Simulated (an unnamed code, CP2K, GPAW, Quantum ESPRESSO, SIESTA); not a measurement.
Code comparison for AuAl₂ (P1, 3 atoms in the cell)

Self-consistent single point.

```
CELL_PARAMETERS angstrom
      0.00000     3.00000     3.00000
      3.00000     0.00000     3.00000
      3.00000     3.00000     0.00000
ATOMIC_POSITIONS crystal
  Al 0.25701 0.24589 0.24321
  Al 0.75180 0.74539 0.75208
  Au 0.99119 0.00872 0.00470
```

Shared settings, as the unnamed code writes them: kpoints.mp_grid.grid = 8 8 8; scf.occupations.method = gaussian; scf.occupations.width = 0.0073 Ry. Potentials and cutoffs stand in the table.

```csv
code,model,pressure (GPa),largest force (eV/Å),cutoff
SIESTA,"LDA PW92, numerical atomic orbitals DZP, PseudoDojo LDA standard norm-conserving potentials (rewritten from UPF to PSML)",-2.11,0.519,grid 400 Ry
CP2K,"LDA (Pade form), GPW, DZVP-MOLOPT-SR-GTH basis, GTH-PADE potentials (GTH_POTENTIALS)",-1.35,0.514,grid 500 Ry
Quantum ESPRESSO,"LDA (PZ), GBRV 1.5 ultrasoft (LDA) pseudopotentials",-2.57,0.497,40 Ry
unnamed code,"LDA (PW92), PAW files made with PBE",-2.51,0.493,30.9 Ry
GPAW,"LDA (Perdew-Wang 92), GPAW PAW datasets LDA (gpaw-data 1.0.1)",-2.11,0.507,600 eV
```

Size of the force on each atom (eV/Å): Sizes of forces hide their directions.

```csv
code,Al1,Al2,Au3
SIESTA,0.332,0.216,0.519
CP2K,0.323,0.217,0.514
Quantum ESPRESSO,0.316,0.208,0.497
unnamed code,0.314,0.206,0.493
GPAW,0.323,0.212,0.507
```

On the unnamed code's run: spin-orbit coupling is off.

The spread over the programs that give each value: pressure within 1.22 GPa; largest force within 0.026 eV/Å.

SIESTA and CP2K use small atom-centred bases, whose incompleteness enters pressures, forces and empty levels differently from a plane-wave cutoff. The unnamed code's pressure is given at a fixed set of plane waves, as the other plane-wave codes print theirs. The same LDA comes in different parametrisations, which differ slightly. In the pressure, CP2K (by 1.16) lies more than 1 GPa from the median of the plane-wave programs.

The starting cell has typed, rounded lattice constants, without a prior relaxation at this level. Its atoms were displaced at random from the sites of space group no. 225.

Keys are those of the unnamed code.
